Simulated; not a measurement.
Starting geometry of a relaxation of a model of amorphous As12Se48, as a machine-learned potential (CHGNet) left it. It is a model cell: composition and starting density were chosen by hand, and all elements were melted together.

```xyz
60
Lattice="12.0751 0.0000 0.0000 0.0000 12.0751 0.0000 0.0000 0.0000 12.0751" Properties=species:S:1:pos:R:3 pbc="T T T"
As     3.0431    10.0663     7.2052
As     4.7477     4.9978     7.8690
As     8.0619     1.6538     5.0719
As     2.2391    10.1168     3.2314
As     6.3278    10.2299     9.2695
As     9.0000     3.8053     0.1177
As     0.7818     4.9686    10.2872
As     2.3075     4.2349     3.6086
As     7.0977     5.9025     5.2522
As     0.2509     7.4427     5.2416
As     0.0779     1.0322    11.7294
As     6.0094     9.3722     4.0793
Se    10.2419     0.5785     5.2421
Se     2.5482     1.1701    11.5046
Se     6.9593    11.3450    11.3956
Se    11.4240     6.3971     3.2012
Se     9.0142     7.3219     5.8549
Se     8.6054     4.3442     3.9049
Se     8.4213     5.4952     1.8729
Se     1.3515     0.7460     2.3549
Se    11.5494     6.0983    11.9951
Se     7.1872     4.8182     7.4943
Se    10.7072     8.7113     3.1694
Se     1.5259    11.8913     6.4834
Se     4.6174     3.0228     6.4005
Se     3.6422     9.6918     1.2373
Se     6.7771     0.3492     6.7217
Se     1.3864     7.3917    11.3482
Se    10.0623    11.2642     9.2240
Se     3.0978     6.0096     0.3543
Se     5.3464     8.2567     1.9832
Se     7.5609     7.9890    11.0070
Se     5.0129     4.9516     3.3434
Se     1.3613     8.6976     8.3362
Se     4.8848    11.6722     5.5040
Se    12.0267     2.1708     9.4437
Se     5.3487     8.1135    10.0440
Se     9.7527     2.3783     6.6718
Se     7.8644     9.1301     6.9551
Se     6.6875     3.2620    11.4704
Se     4.0390     3.0764     2.3563
Se     9.5540     1.8269     1.5365
Se    11.8414    10.8748    10.7306
Se     7.9092    10.5834     3.2492
Se     0.3755     2.8125     2.6267
Se     0.6332     5.3420     6.5310
Se     2.3469     2.1573     9.3549
Se     2.3983     2.8770     5.6671
Se     0.2194     9.8181     1.8207
Se    11.3718     5.5862     8.4320
Se     4.0612    11.2044     9.1042
Se     8.5728     0.6536    10.3729
Se     3.7068     4.6639    10.6391
Se     4.4043     6.6596     6.2260
Se     0.0934    10.0010     6.7439
Se     9.2134     8.3623     8.7414
Se     5.6269    11.6811     3.0985
Se     2.4734     7.8677     4.2176
Se     8.1065     5.8610    10.2357
Se     7.1859     2.0537     1.3968
```

Level of theory: PBE, scalar-relativistic without spin-orbit coupling, PAW (unnamed code default set, large-core Se) (plane waves to 420 eV). Sampling: one k-point at (1/4, 1/4, 1/4); Fermi-Dirac width 0.05 eV; no spin polarisation. The cell is held.

Bonds are counted up to As-As 2.86 Å, As-Se 2.80 Å, Se-Se 2.68 Å.

What does the relaxation do?

The energy falls by 150 meV/atom in 71 steps, and the largest force component goes from 1.24 to 0.029 eV/Å. Self-consistency was reached. Stress components of up to 1.3 GPa stay. Mean coordination at one set of cut-offs (metal atoms count anions alone where O, N, F or Cl are present): As 3.00 to 3.00, Se 1.92 to 2.00. A later run seeded with moments lost them.

How do the atoms move (Å, apart from the cell's own change and a common shift)?


```tsv
atom	dx	dy	dz
Se42	-2.43	0.61	1.60
Se57	2.06	-0.54	0.93
Se60	-2.10	-0.21	0.73
Se50	-0.07	-0.91	-1.93
Se32	-1.22	-1.09	1.32
Se21	-0.58	-1.02	-1.67
Se26	0.91	1.19	1.24
As12	1.65	-0.53	-0.88
Se23	0.66	0.87	-1.49
As7	-0.27	-0.21	-1.75
Se38	-0.01	-0.48	1.72
Se49	1.35	-0.13	-0.97
As3	0.41	-0.60	1.49
Se55	-0.16	1.57	0.37
Se44	0.55	0.10	-1.45
As6	-0.47	-0.98	1.02
Se24	1.39	0.01	-0.30
Se13	-0.19	-1.32	0.38
Se37	-0.79	-0.24	1.04
Se36	0.98	0.15	-0.77
Se46	0.28	0.75	-0.96
Se41	0.22	0.92	-0.80
Se30	-1.01	-0.61	-0.39
Se28	-1.00	-0.63	-0.23
Se34	-0.77	0.64	-0.66
Se16	-0.24	1.05	-0.52
Se39	0.18	-0.76	0.90
Se27	-0.24	-0.34	1.07
Se20	-0.97	0.39	-0.47
As5	-0.75	-0.73	0.25
Se18	1.04	0.19	-0.03
Se56	0.32	0.37	0.86
Se51	-0.63	-0.64	0.41
Se47	0.81	0.45	0.29
Se59	-0.59	-0.43	0.63
As10	-0.23	0.84	-0.39
Se14	-0.47	0.51	0.60
Se33	-0.08	0.68	0.57
Se31	-0.12	0.32	0.80
Se15	-0.32	-0.77	0.05
Se52	-0.67	-0.41	0.16
Se22	0.57	-0.33	-0.42
As9	0.75	-0.09	-0.19
As2	0.58	-0.24	-0.42
Se19	0.62	-0.33	-0.25
As11	-0.24	0.56	-0.36
Se48	0.29	0.07	-0.58
Se58	-0.04	0.63	0.03
As8	0.37	0.46	-0.23
Se53	-0.22	0.29	-0.51
Se45	-0.20	0.27	0.49
Se25	0.31	-0.10	-0.48
As4	-0.05	0.50	-0.20
Se35	0.38	-0.21	0.27
Se17	0.20	0.43	-0.02
Se54	0.41	0.05	-0.14
Se43	-0.11	0.38	0.14
As1	-0.05	-0.35	0.02
Se29	-0.17	0.02	0.05
Se40	0.16	-0.04	0.00
```
